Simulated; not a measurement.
This concerns the energy of the reaction as written. Reaction: 4 C (graphite) + H2 (gas) → cell A. Negative: the products are lower in energy.

Cell A: a slab of C (diamond, Fd-3m) cut along (111), 6 atoms, hexagonal cell of 2.52 Å (5.5 Å²), symmetry P-3m1, 4.7 Å thick under 16 Å of vacuum, in-plane vectors held at the crystal's; planes from bottom to top: H | C × 4 | H; added, foreign or displaced atoms, above the top plane and below the bottom plane: two times H bound to 1 C at 1.11 Å; spin state with PBE: run without spin, k-point mesh 13×13×1.
```yaml
crystal:
  lattice:
    - [2.51510, 0.00000, 0.00000]
    - [-1.25755, 2.17814, 0.00000]
    - [0.00000, 0.00000, 20.77173]
  atoms:
    - { symbol: H, position: [0.00000, 0.00000, 0.38579] }
    - { symbol: C, position: [0.00000, 0.00000, 0.43913] }
    - { symbol: C, position: [0.33333, 0.66667, 0.46255] }
    - { symbol: C, position: [0.33333, 0.66667, 0.53745] }
    - { symbol: C, position: [0.66667, 0.33333, 0.56087] }
    - { symbol: H, position: [0.66667, 0.33333, 0.61421] }
```

Reference: C (graphite, P6₃/mmc), 4 atoms in the cell, k-point mesh 18×18×6 on the run's own vectors. Conventional cell: a = 2.4650 Å, b = 2.4650 Å, c = 6.7419 Å, α = 90.00°, β = 90.00°, γ = 120.00°.

Reference: an isolated H2 molecule (singlet) in a box of 11 × 11 × 13 Å.

Computed with an electronic-structure code (plane waves, PAW), the program's default PAW set, cutoff 420 eV, 500 eV for r2SCAN. The structures are at rest with PBE+D3(BJ), within the held lattices; other levels are single points on them. HSE06 runs on coarser k-point meshes, mended by the PBE difference between the two meshes. Some cells are metallic or hold partly filled levels, where a hybrid on a coarse mesh is less sure. Neutral cells; Fermi-Dirac smearing of at most 0.05 eV in the solids, energies taken to zero width. The lattices are those relaxed with PBE+D3(BJ), so at other levels the solids can be strained, which adds to the spread. A dispersion term (D3(BJ), or D4 for r2SCAN) was computed beside these levels and is taken off wherever the name lacks it. Nuclei at rest; no vibrational terms. Cells are local rest points, mostly with their start's symmetry. No correction for cell size. Cell A has symmetry P-3m1 and got no random move, so less symmetric positions, which may lie lower, weren't tried.

Question: What value does PBE+D3(BJ) give?

Answer: -0.17 eV, for 4 C (graphite) + H2 (gas) → cell A.

Question: List the value at the remaining levels and say how far they part.

Answer: 
```json
[
 {"Level": "PBE", "value (eV)": "-0.17", "less PBE+D3(BJ)": "0.00"},
 {"Level": "r2SCAN", "value (eV)": "-0.21", "less PBE+D3(BJ)": "-0.04"},
 {"Level": "r2SCAN+D4", "value (eV)": "-0.17", "less PBE+D3(BJ)": "0.00"},
 {"Level": "HSE06", "value (eV)": "-0.47", "less PBE+D3(BJ)": "-0.30"}
]
```

The levels span 0.30 eV, from HSE06 (-0.47) to PBE (-0.17).

The program is a code for electronic structure.
